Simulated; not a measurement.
## Effect of Ge on a Rh site on Rh

Start from an 8-atom supercell of Rh in the fcc (Cu type) structure (space group Fm-3m, No. 225; a = 3.830 Å) at its relaxed geometry.

Now apply this change: a neutral Ge on a Rh site, atoms relaxed at fixed cell, starting from a slightly rattled geometry.

Method: PBE, scalar-relativistic without spin-orbit coupling, earlier PAW set. Settings: 8×8×8 k-points, 0.05 eV Fermi–Dirac smearing.

```tsv
quantity	base	changed	shift
pressure	0.1 GPa	0.8 GPa	+0.7 GPa
largest displacement of a host atom from its site in the perfect cell	–	0.00 Å	–
mean distance from the defect site to its nearest host atoms	2.71 Å	2.71 Å	0.00 Å
```

In so small a cell the defect repeats every few ångströms: this is an ordered compound, not a dilute defect. Symmetry fixes every site in it, so with the cell held no atom can move off its site: the zero shifts in position and distance don't show how Ge would push or pull its neighbours in a larger cell. Only the pressure responds here. All final runs are without spin polarisation. An odd electron count without spin: Rh7Ge. The defect cell is not spin-polarised.
